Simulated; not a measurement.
# SrTe: response to strain

The reference is SrTe in the rock salt structure (space group Fm-3m, No. 225).

```
SrTe
1.0
    0.00000     3.30333     3.30333
    3.30333     0.00000     3.30333
    3.30333     3.30333     0.00000
Sr Te
1 1
Direct
  0.00000   0.00000   0.00000
  0.50000   0.50000   0.50000
```

Cartesian axes are those of the cell as printed.

Strains are applied to the cell and any free atomic positions relax; under biaxial strain the out-of-plane vector relaxes too; under stress the whole cell relaxes.

All numbers come from PBEsol (PAW, no spin-orbit coupling).

Notes on the quantities. pressure: mean of the normal stresses, compression positive; energy relative to the base: free energy F.

| variant | pressure | band gap | gap character | energy relative to the base |
|---|---|---|---|---|
| base | 0.00 GPa | 1.57 eV | – | 0 meV/atom |
| biaxial strain +1.62 %, plane normal [001], relaxed out of plane | -0.91 GPa | 1.62 eV | indirect, Γ → M | +5.2 meV/atom |
| biaxial strain −3.23 %, plane normal [111], relaxed out of plane | 1.35 GPa | 1.34 eV | indirect, Γ → F | +14 meV/atom |
| biaxial strain +4.22 %, plane normal [111], relaxed out of plane | -1.43 GPa | 1.42 eV | indirect, Γ → F | +21 meV/atom |
| uniaxial strain ε_xx = −0.58 % | 0.21 GPa | 1.55 eV | indirect, Γ → M | +0.3 meV/atom |
| uniaxial stress, 3 GPa compression along z | – | 1.46 eV | indirect, Γ → M | +9.4 meV/atom |
| tensor shear ε_yz = +0.46 % | 0.00 GPa | 1.55 eV | indirect, Γ → X | +0.1 meV/atom |

With Te present, leaving out spin-orbit coupling can change the band edges. Stability under load was not tested beyond the relaxation. k-point labels follow each cell's own Brillouin zone.
